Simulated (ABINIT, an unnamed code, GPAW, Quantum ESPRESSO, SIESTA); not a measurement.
## Li2S (Fm-3m, 3 atoms in the cell) computed with different codes at matched settings

Self-consistent single point.

```
CELL_PARAMETERS angstrom
      0.00000     2.83517     2.83517
      2.83517     0.00000     2.83517
      2.83517     2.83517     0.00000
ATOMIC_POSITIONS crystal
  Li 0.75000 0.75000 0.75000
  Li 0.25000 0.25000 0.25000
  S  0.00000 0.00000 0.00000
```

Shared settings, as the unnamed code writes them: kpoints.mp_grid.grid = 1 1 1; scf.occupations.method = fermi_dirac; scf.occupations.width = 0.02 eV. Potentials and cutoffs stand in the table.

| code | model | pressure (GPa) | cutoff |
|---|---|---|---|
| unnamed code | PBE, default PAW files | 32.20 | default |
| GPAW | PBE, GPAW PAW datasets PBE (gpaw-data 1.0.1) | 32.86 | 550 eV |
| SIESTA | GGA PBE, numerical atomic orbitals DZP, PseudoDojo PBE standard norm-conserving potentials (rewritten from UPF to PSML) | 30.43 | grid 300 Ry |
| ABINIT | PBE, PAW (JTH v2.0 PBE PAW) | 32.18 | 571 eV |
| Quantum ESPRESSO | PBE, GBRV 1.5 ultrasoft (PBE) pseudopotentials | 32.19 | 40 Ry |

The spread over the programs that give each value: pressure within 2.43 GPa.

SIESTA uses small atom-centred bases, whose incompleteness enters pressures, forces and empty levels differently from a plane-wave cutoff. The unnamed code's pressure is given at a fixed set of plane waves, as the other plane-wave codes print theirs. In the pressure, SIESTA (by 1.76) lies more than 1 GPa from the median of the plane-wave programs.

On the base mesh (7 7 7) the same programs gave: the unnamed code pressure 0.78 GPa, gap on the mesh 3.531 eV; Quantum ESPRESSO pressure 0.77 GPa; ABINIT pressure 0.49 GPa; GPAW pressure 1.37 GPa; SIESTA pressure 1.44 GPa.

The values differ from the base mesh's, so the mesh still matters here: the table compares the programs at equal settings.

The starting cell comes from a database of computed structures (which also holds hypothetical and non-ambient phases and stackings), without a prior relaxation at this level.

Left out of this page: CP2K (on another mesh); Elk and FLEUR (not drawn, or without a comparable value).

Keys are those of the unnamed code.
